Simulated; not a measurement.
Consider TiS2 in the CdI2 type structure (space group P-3m1, No. 164; layered, stacked along the Cartesian z axis).

```xyz
3
Lattice="3.3605 0.0000 0.0000 -1.6802 2.9103 0.0000 0.0000 0.0000 5.5229" Properties=species:S:1:pos:R:3 pbc="T T T"
Ti     0.0000     0.0000     0.0000
S      0.0000     1.9402     1.4280
S      1.6802     0.9701     4.0949
```

Computed with DFT with PBE-D3(BJ), PAW potentials and a 420 eV plane-wave cutoff, spin-orbit coupling left out, earlier PAW set.

For the base:

| Quantity | Result |
|---|---|
| c/a ratio | 1.643 |
| Band gap | zero |
| Volume per atom | 18.00 Å³ |
| Gap character | absent |

Perturbation: full substitution S → O; the structure is relaxed again.

Tabulated Pauling electronegativity and covalent radius: S 2.58, 1.05 Å; O 3.44, 0.66 Å.

Question: How does this affect the c/a ratio, band gap, volume per atom and gap character?

Answer: The c/a ratio shrinks by 0.1187 (1.643 → 1.525); the band gap changes from zero to 2.51 eV; the volume per atom decreases by 6.43 Å³ (18.00 Å³ → 11.57 Å³); the gap character changes from absent to indirect, K–Γ (68 % along) → A.

Stability against distortions was not tested. As relaxed here, TiO2 is a hypothetical phase, not in the database extracts checked. All final runs are without spin polarisation. The zero or small gap of TiS2 can change with the level of theory.
